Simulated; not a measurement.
O on the 1x1 (0001) surface of hcp Ti, one in a 2x2 cell, energies for each (29.9 Å²). Energies are against ½ O2(g), without zero-point or thermal terms; each row is named by its start.

Calculation: PBE (plane waves to 420 eV, PAW).

Slab: 17 atoms, 6.8 Å thick at the start under the adsorbate (thin: gaps and levels are the slab's own); k 6x6x1, smearing 0.1 eV, dipole-corrected; 8 atoms held, the rest relaxed; each run with such symmetry as its start has; spin in the top Ti run only (its moment lies largely on the slab's bare bottom face, about 0.16 μB on each Ti there), no spin-orbit, no U, no dispersion correction.

A negative adsorption energy means that the adsorbate is more stable on the surface than in its reference. Heights count from the host atoms within 0.3 Å of the top one.

```
starting site                           E_ads (eV)  height (Å)  nearest host atom (Å)  bonded to  Δ work function (eV)  lateral drift (Å)  moment (μB)
--------------------------------------  ----------  ----------  ---------------------  ---------  --------------------  -----------------  -----------
top Ti                                       -3.37        1.70                Ti 1.69         Ti            (withheld)                0.0          1.0
hollow Ti-Ti-Ti                              -5.87        1.03                Ti 1.93       3 Ti                 -0.17                0.0            –
hollow Ti-Ti-Ti over Ti at depth 2.2 Å  (withheld)        0.91                Ti 1.95       3 Ti                 -0.18                0.0            –
bridge Ti-Ti (span 2.9 Å)                    -5.87        1.02                Ti 1.93       3 Ti                 -0.17                0.8            –
```

Q: What belongs in the gaps?

A: 
- top Ti, Δ work function (eV): 0.54
- hollow Ti-Ti-Ti over Ti at depth 2.2 Å, E_ads (eV): -5.58
